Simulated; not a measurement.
A structure of Zr-slab on MoS2 (a run towards one local minimum of the spacing) (MoS2 trigonal-prismatic (1H); facing Zr atop S, held by symmetry; layers strained to one cell) off equilibrium:

```yaml
crystal:
  lattice:
    - [3.15398, 0.00000, 0.00000]
    - [-1.57699, 2.73143, 0.00000]
    - [0.00000, 0.00000, 31.70000]
  atoms:
    - { symbol: S, position: [0.66667, 0.33333, 0.28391] }
    - { symbol: Mo, position: [0.33333, 0.66667, 0.33312] }
    - { symbol: S, position: [0.66667, 0.33333, 0.38233] }
    - { symbol: Zr, position: [0.66667, 0.33333, 0.47382] }
    - { symbol: Zr, position: [0.00000, 0.00000, 0.55457] }
    - { symbol: Zr, position: [0.66667, 0.33333, 0.63533] }
    - { symbol: Zr, position: [0.00000, 0.00000, 0.71609] }
```

Calculation: PBE+D3(BJ) (plane waves to 420 eV, PAW). No spin–orbit coupling; the runs are not spin-polarised. Its k-point mesh 15×15×1, Fermi–Dirac width 0.05 eV. A dipole correction is on.

Question: What forces act on the atoms (eV/Å, in the order given)?

Answer: 
```json
[
 {"atom": "S1", "Fx": "0.000", "Fy": "0.000", "Fz": "-0.140"},
 {"atom": "Mo2", "Fx": "0.000", "Fy": "0.000", "Fz": "-0.296"},
 {"atom": "S3", "Fx": "0.000", "Fy": "0.000", "Fz": "1.076"},
 {"atom": "Zr4", "Fx": "0.000", "Fy": "0.000", "Fz": "-0.632"},
 {"atom": "Zr5", "Fx": "0.000", "Fy": "0.000", "Fz": "-0.218"},
 {"atom": "Zr6", "Fx": "0.000", "Fy": "0.000", "Fz": "0.469"},
 {"atom": "Zr7", "Fx": "0.000", "Fy": "0.000", "Fz": "-0.259"}
]
```
